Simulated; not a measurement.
Start from AlRu in the CsCl type structure (space group Pm-3m, No. 221; a = 3.005 Å; relaxed with 0.1 eV smearing).

Structures relaxed with DFT with PBE, PAW potentials and a 420 eV plane-wave cutoff, no spin-orbit coupling.

Base:

Simulated powder pattern, Mo Kα, λ = 0.71073 Å (kinematic, ideal powder, no thermal factors, no anomalous dispersion; the 10 strongest lines at most, above 2 %, up to 2θ = 40°):

| 2θ (°) | I/Imax (%) | hkl |
|---|---|---|
| 13.58 | 43 | (100) |
| 19.26 | 100 | (110) |
| 23.64 | 13 | (111) |
| 27.36 | 18 | (200) |
| 30.67 | 17 | (210) |
| 33.68 | 36 | (211) |
| 39.08 | 11 | (220) |

After one change:

Simulated powder pattern, Mo Kα, λ = 0.71073 Å (kinematic, ideal powder, no thermal factors, no anomalous dispersion; the 10 strongest lines at most, above 2 %, up to 2θ = 40°):

| 2θ (°) | I/Imax (%) |
|---|---|
| 13.52 | 43 |
| 19.16 | 100 |
| 23.52 | 13 |
| 27.22 | 18 |
| 30.51 | 17 |
| 33.51 | 36 |
| 38.88 | 11 |

Task: What was done to the base?
(A) isotropic strain +2.00 %
(B) isotropic strain +0.50 %
(C) isotropic strain −1.50 %
(D) isotropic strain +1.00 %

Result: B, isotropic strain +0.50 %. Its volume per atom is 13.77 Å³ against 13.57 Å³, and its space group is Pm-3m (No. 221).

Whether these cells are dynamically stable was not tested. All final runs are without spin polarisation.
